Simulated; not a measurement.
AlB2-type AlB2, treated with LDA (PAW).

Numerical settings: plane-wave cutoff 520 eV, 24×24×20 k mesh (along the axes of the cell as run), Fermi–Dirac smearing of a width set by the program, scalar-relativistic PAW data made under PBE.

Computed at the level's own relaxed cell.

Hill averages of the elastic tensor: K = 198.1 GPa, G = 125.6 GPa. Volume 8.250 Å³/atom, mean atomic mass 16.201 u.

Q: Work out the density, the sound velocities of a polycrystal and the elastic Debye temperature, and Pugh's ratio at this level.

A: ρ = 1.66054 × 16.201/8.250 = 3.261 g/cm³. v_l = √[(K + 4G/3)/ρ] = 10.588 km/s and v_t = √(G/ρ) = 6.206 km/s. The mean follows from 3/v_m³ = 1/v_l³ + 2/v_t³: v_m = 6.881 km/s. Θ_D = (ħ/k_B) v_m (6π²/V)^(1/3) = 76.38 K Å s/km × 6.881 × 1.9290 Å⁻¹ = 1014 K, counting all atoms of the cell. K/G = 1.58, to be set beside Pugh's rough bound of 1.75 between brittle and ductile metals.
